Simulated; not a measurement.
Band offsets of AgCl less MgSe at a (001) junction, both in the rock salt type on the lattice of AgCl, plain interfaces, from a 6/6 superlattice relaxed at PBE. Every level ran on that geometry; hybrids on coarser meshes.

Values marked by level come from PBE (plane waves to 420 eV, PAW); r2SCAN (plane waves to 500 eV, PAW); HSE06 (plane waves to 420 eV, PAW). Geometries and values that name no level are of the first. Scalar-relativistic, without spin–orbit coupling; PBE gaps are too small against experiment. Its k-point mesh 6×6×1, Fermi–Dirac width 0.01 eV. HSE06 ran on meshes of its own (5×5×4, 4×4×1); its edges and gaps are taken over the mesh and over extra points off it, mostly where PBE has its edges.

```json
[
 {"level": "PBE", "valence offset (eV)": "-0.63", "conduction offset (eV)": "-1.32", "alignment": "type II"},
 {"level": "r2SCAN", "valence offset (eV)": "-0.72", "conduction offset (eV)": "-1.51", "alignment": "type II"},
 {"level": "HSE06 edges, PBE line-up", "valence offset (eV)": "…", "conduction offset (eV)": "…", "alignment": "…"},
 {"level": "HSE06", "valence offset (eV)": "…", "conduction offset (eV)": "…", "alignment": "–"}
]
```

Task: Fill in the missing entries.

Result: 
- HSE06 edges, PBE line-up, valence offset (eV): -1.10
- HSE06 edges, PBE line-up, conduction offset (eV): -1.11
- HSE06 edges, PBE line-up, alignment: type II
- HSE06, valence offset (eV): -1.18
- HSE06, conduction offset (eV): -1.19

Against the last row, PBE's valence offset differs by +0.55 eV and its conduction offset by -0.13 eV (PBE less that row).
